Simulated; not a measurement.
## How far PBE-D3(BJ) and r2SCAN+rVV10 part for MoS2, electrons 2.0×10^21 cm⁻³

The parent structure is MoS$_{2}$ (space group R3m, No. 160; a = 3.153 Å, c = 17.991 Å (hexagonal axes); layered, stacked along the Cartesian z axis).

(Cell as relaxed with PBE-D3(BJ).)

Levels (PAW): PBE-D3(BJ) (420 eV, no SOC); r2SCAN+rVV10 (500 eV, spin-orbit coupling left out).

Each level relaxes its own structure.

```csv
base,PBE-D3(BJ),r2SCAN+rVV10
volume per atom,17.21 Å³,18.03 Å³
lattice parameter a,3.153 Å,3.175 Å
band gap,0.76 eV,1.02 eV
```

Perturbation: electrons 2.0×10^21 cm⁻³, on a uniform background at fixed cell.

```csv
quantity,PBE-D3(BJ),r2SCAN+rVV10
gap character,"indirect, T → k = (0, 0.182, -0.182) in the run's primitive reciprocal basis","indirect, T → Γ–S₀ (56 % along)"
gap between the host's bands,0.75 eV,1.02 eV
Fermi level relative to the doped band's edge (positive inside the band; to 0.05 eV),+0.25 eV,+0.15 eV
shift of the gap caused by the change,-0.02 eV,-0.01 eV
```

They agree on the gap character: both have the valence-band top at T and the conduction-band minimum about halfway along Γ–S₀, and the small difference in k comes from the k-meshes. PBE-D3(BJ)'s gap between the host's bands lies 0.27 eV below r2SCAN+rVV10's; PBE-D3(BJ)'s Fermi level from band edge lies 0.10 eV above r2SCAN+rVV10's. Neither level is exact; r2SCAN+rVV10 is the comparison here, not a measurement.

Carriers are added with a uniform compensating background; total energy and stress of such cells depend on the potential's zero and are not compared; many-body gap narrowing is missing at this level. Whether these cells are dynamically stable was not tested.
